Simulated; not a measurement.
Band offset of BeTe/ZnSe (001) on GaAs by the potential line-up, from a (001) superlattice of 14 double layers of BeTe and 4 of ZnSe (both in the zinc blende type), in-plane lattice that of GaAs; the cell holds Be14Te14Zn4Se4; its two interfaces are unlike, and offsets are their mean. Offsets are the edge of ZnSe less that of BeTe.

Methods: PBE (plane waves to 420 eV, PAW); r2SCAN (plane waves to 500 eV, PAW); HSE06 (plane waves to 420 eV, PAW). Geometries and values that name no level are of the first. Spin–orbit coupling is left out; with elements this heavy it can move edges by tenths of an eV. Its k-point mesh 6×6×1, Fermi–Dirac width 0.01 eV. HSE06 ran on meshes of its own (5×5×4); its edges and gaps are taken over the mesh and over extra points off it, mostly where PBE has its edges.

```csv
quantity (eV),BeTe,ZnSe
valence edge over the bulk's mean potential (HSE06),0.446,0.733
conduction edge over the same (HSE06),2.988,2.964
```

In the superlattice the mean electrostatic potential energy in ZnSe lies -1.024 eV against that in BeTe (PBE).

**Question.** Work out the offsets and the type of alignment.

**Answer.** Valence: 0.733 − (0.446) + (-1.024) = -0.74 eV. Conduction: 2.964 − (2.988) + (-1.024) = -1.05 eV. The junction is type II (staggered).
